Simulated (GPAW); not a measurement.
**Input and output of a self-consistent single point for TiO₂ (I4_1/amd, 6 atoms in the cell) (GPAW)**

Computed with revPBE, LCAO dzp, GPAW PAW datasets revPBE (gpaw-data 1.0.1) in GPAW.

This input was run:

```python
from ase import Atoms
from gpaw import GPAW

atoms = Atoms(['Ti', 'Ti', 'O', 'O', 'O', 'O'],
              cell=[[-1.895620, 1.895620, 4.818567],
                    [1.895620, -1.895620, 4.818567],
                    [1.895620, 1.895620, -4.818567]],
              scaled_positions=[[0.000000, 0.000000, 0.000000],
                                [0.750000, 0.250000, 0.500000],
                                [0.957150, 0.457150, 0.500000],
                                [0.207150, 0.207150, 0.000000],
                                [0.792850, 0.792850, 0.000000],
                                [0.542850, 0.042850, 0.500000]],
              pbc=True)

calc = GPAW(mode='lcao',
            h=0.18,
            basis='dzp',
            xc='revPBE',
            kpts=(5, 5, 5),
            occupations={'name': 'methfessel-paxton', 'width': 0.01, 'order': 0},
            convergence={'density': 1e-05, 'energy': 1e-05},
            symmetry={'symmorphic': False, 'tolerance': 0.0005},
            maxiter=120)

atoms.calc = calc

energy = atoms.get_potential_energy()
print('Energy (eV):', round(energy, 6))
forces = atoms.get_forces()
print('Forces (eV/Ang):')
print(forces.round(5))
```

Output, abridged:

```
Input parameters:
  basis: dzp
  convergence: {density: 1e-05,
                energy: 1e-05}
  h: 0.18
  kpts: [5 5 5]
  maxiter: 120
  mode: lcao
  occupations: {name: methfessel-paxton,
                order: 0,
                width: 0.01}
  symmetry: {symmorphic: False,
             tolerance: 0.0005}
  xc: revPBE

species:
  Ti:
    name: Titanium
    Z: 22.0
    valence: 12
    core: 10
    charge: 0.0
    file: Ti.revPBE.gz

    # LCAO basis set for Ti:
    #   Name: dzp
    #   File: Ti.dzp.basis.gz
    #   Number of radial functions: 11
    #   Number of spherical harmonics: 29
    #     l=0, rc=3.4375 Bohr: 3s-sz confined orbital
    #     l=0, rc=9.9062 Bohr: 4s-sz confined orbital
    #     l=1, rc=3.8906 Bohr: 3p-sz confined orbital
    #     l=1, rc=13.1094 Bohr: 4p-sz confined orbital
    #     l=2, rc=6.6250 Bohr: 3d-sz confined orbital
    #     l=0, rc=2.1406 Bohr: 3s-dz split-valence wave
    #     l=0, rc=6.0156 Bohr: 4s-dz split-valence wave
    #     l=1, rc=2.3125 Bohr: 3p-dz split-valence wave
    #     l=1, rc=8.1094 Bohr: 4p-dz split-valence wave
    #     l=2, rc=3.8594 Bohr: 3d-dz split-valence wave
    #     l=1, rc=9.9062 Bohr: p-type Gaussian polarization
    #   Number of RI-basis functions 0

  O:
    name: Oxygen
    Z: 8.0
    valence: 6
    core: 2
    charge: 0.0
    file: O.revPBE.gz

    # LCAO basis set for O:
    #   Name: dzp
    #   File: O.dzp.basis.gz
    #   Number of radial functions: 5
    #   Number of spherical harmonics: 13
    #     l=0, rc=4.3438 Bohr: 2s-sz confined orbital
    #     l=1, rc=5.3906 Bohr: 2p-sz confined orbital
    #     l=0, rc=2.2969 Bohr: 2s-dz split-valence wave
    #     l=1, rc=2.8906 Bohr: 2p-dz split-valence wave
    #     l=2, rc=5.3906 Bohr: d-type Gaussian polarization
    #   Number of RI-basis functions 0

Reference energy: -54624.750365  # eV

Spin-paired calculation

site-packages/gpaw/utilities/gpts.py:44: UserWarning: Initial realspace grid (20,20,16) inconsistent with symmetries.
site-packages/gpaw/utilities/gpts.py:71: UserWarning: Using symmetrized grid: (20,20,20).

  warnings.warn('Using symmetrized grid: ({},{},{}).\n'.format(*N_c))
Convergence criteria:
 Maximum [total energy] change in last 3 cyles: 1e-05 eV / valence electron
 Maximum integral of absolute [dens]ity change: 1e-05 electrons / valence electron
 Maximum integral of absolute [eigenst]ate change: 4e-08 eV^2 / valence electron
 Maximum number of scf [iter]ations: 120

Symmetries present (total): 16
Symmetries with fractional translations: 8
125 k-points: 5 x 5 x 5 Monkhorst-Pack grid
18 k-points in the irreducible part of the Brillouin zone
       k-points in crystal coordinates                weights
   0:     0.00000000    0.00000000    0.00000000          1/125
   1:     0.20000000   -0.20000000    0.00000000          4/125
   2:     0.20000000   -0.20000000    0.20000000          4/125
   [... 7 lines left out ...]
          ...
  17:     0.40000000    0.40000000    0.40000000          8/125

Wave functions: LCAO
  Diagonalizer: Serial LAPACK
  Atomic Correction: dense with blas
  Data-type: complex

Occupation numbers: Methfessel-Paxton:
  width: 0.0100  # eV
  order: 0

Eigensolver
   LCAO using direct dense diagonalizer

Densities:
  Coarse grid: 20*20*20 grid
  Fine grid: 40*40*40 grid
  Total Charge: 0.000000

Density mixing:
  Method: separate
  Backend: pulay
  Linear mixing parameter: 0.05
  old densities: 5
  Damping of long wavelength oscillations: 50

Hamiltonian:
  XC and Coulomb potentials evaluated on a 40*40*40 grid
  Interpolation: tri-quintic (5. degree polynomial)
  Poisson solver: FastPoissonSolver using
    Stencil: 10*3+1=31 point O(h^6) finite-difference Laplacian
    FFT axes: [np.int64(0), np.int64(1), np.int64(2)]
    FST axes: []

XC parameters: revPBE with 2 nearest neighbor stencil

Number of atoms: 6
Number of atomic orbitals: 110
Number of bands in calculation: 33
Number of valence electrons: 48
Bands to converge: occupied

Density initialized from atomic densities

       O

         O

         Ti

       O O

       Ti

Atomic positions and initial magnetic moments

Positions:
   0 Ti     0.000000    0.000000    0.000000    ( 0.0000,  0.0000,  0.0000)
   1 Ti     0.000000    1.895620    2.409283    ( 0.0000,  0.0000,  0.0000)
   2 O      0.000000    1.895620    4.405616    ( 0.0000,  0.0000,  0.0000)
   3 O      0.000000   -0.000000    1.996332    ( 0.0000,  0.0000,  0.0000)
   4 O     -0.000000    0.000000    7.640802    ( 0.0000,  0.0000,  0.0000)
   5 O     -0.000000    1.895620    0.412951    ( 0.0000,  0.0000,  0.0000)

Unit cell:
           periodic     x           y           z      points  spacing
  1. axis:    yes   -1.895620    1.895620    4.818567    20     0.1764
  2. axis:    yes    1.895620   -1.895620    4.818567    20     0.1764
  3. axis:    yes    1.895620    1.895620   -4.818567    20     0.1340

  Lengths:   5.514104   5.514104   5.514104
  Angles:  139.785730 139.785730  58.178782

Effective grid spacing dv^(1/3) = 0.2053

     iter     time        total  log10-change:
                         energy   eigst   dens
iter:   1 --:--:--   -52.043614        c
iter:   2 --:--:--   -49.508098        c -0.96
iter:   3 --:--:--   -44.370971        c -1.03
iter:   4 --:--:--   -46.196064        c -1.49
iter:   5 --:--:--   -44.394990        c -1.20
iter:   6 --:--:--   -44.390179        c -2.29
iter:   7 --:--:--   -44.388787        c -2.47
iter:   8 --:--:--   -44.388891        c -2.98
iter:   9 --:--:--   -44.387641        c -2.94
iter:  10 --:--:--   -44.387644        c -3.85
iter:  11 --:--:--   -44.387641c       c -3.90
iter:  12 --:--:--   -44.387642c       c -4.12
iter:  13 --:--:--   -44.387643c       c -4.17
iter:  14 --:--:--   -44.387643c       c -4.41
iter:  15 --:--:--   -44.387643c       c -4.43
iter:  16 --:--:--   -44.387642c       c -4.47
iter:  17 --:--:--   -44.387642c       c -5.02c

Converged after 17 iterations.

Dipole moment: (-7.824538, 4.880687, 1.199842) |e|*Ang

Energy contributions relative to reference atoms: (reference = -54624.750365)

Kinetic:        +62.822432
Potential:      -72.040779
External:        +0.000000
XC:             -40.981200
Entropy (-ST):   +0.000000
Local:           +5.811904
SIC:             +0.000000
--------------------------
Free energy:    -44.387642
Extrapolated:   -44.387642

Showing only first 2 kpts
 Kpt  Band  Eigenvalues  Occupancy
  0    22      3.74961    2.00000
  0    23      3.75362    2.00000
  0    24      6.19392    0.00000
  0    25      6.88029    0.00000

  1    22      3.59560    2.00000
  1    23      3.97881    2.00000
  1    24      6.97985    0.00000
  1    25      7.18987    0.00000

Fermi level: 5.13845

Gap: 2.030 eV
Transition (v -> c):
  (s=0, k=5, n=23, [0.40, -0.40, 0.00]) -> (s=0, k=0, n=24, [0.00, 0.00, 0.00])
Direct/indirect transitions are different
Direct gap: 2.341 eV
Transition at: (s=0, k=4, n=23, [0.20, 0.20, -0.20])
Energy (eV): -44.387642

Forces in eV/Ang:
  0 Ti   -0.00000    0.00000    0.00000
  1 Ti   -0.00000    0.00000    0.00000
  2 O     0.00000    0.00000    0.34506
  3 O     0.00000    0.00000    0.34506
  4 O     0.00000    0.00000   -0.34506
  5 O     0.00000    0.00000   -0.34506
```

The run converged in 17 iterations.

The starting cell comes from a database of computed structures (which also holds hypothetical and non-ambient phases and stackings), without a prior relaxation at this level. Its lattice was rescaled by a random factor within 2.5 % of one. Values carry the incompleteness of an atom-centred basis.

Cost on one core of a shared machine: roughly 6 min.
